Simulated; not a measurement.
# A computed series for MgO: response to strain

Take MgO in the rock salt structure (space group Fm-3m, No. 225; a = 4.2141 Å) as the base. Axes: x, y, z lie along the cube axes.

Strains are applied to the cell and any free atomic positions relax; under biaxial strain the out-of-plane vector relaxes too.

The values are results of an electronic-structure code, PBEsol, PAW, cutoff 420 eV, no spin-orbit coupling, not measurements.

Candidates:
(a) biaxial strain +3.00 %, plane normal [001], relaxed out of plane
(b) biaxial strain +1.00 %, plane normal [001], relaxed out of plane
(c) biaxial strain −2.00 %, plane normal [001], relaxed out of plane

Notes on the quantities. energy relative to the base: free energy F.

### Question
Order them by energy relative to the base, highest first.

### Answer
(a) biaxial strain +3.00 %, plane normal [001], relaxed out of plane (+15 meV/atom), (c) biaxial strain −2.00 %, plane normal [001], relaxed out of plane (+8.3 meV/atom), (b) biaxial strain +1.00 %, plane normal [001], relaxed out of plane (+1.9 meV/atom)

Stability against distortions was not tested.
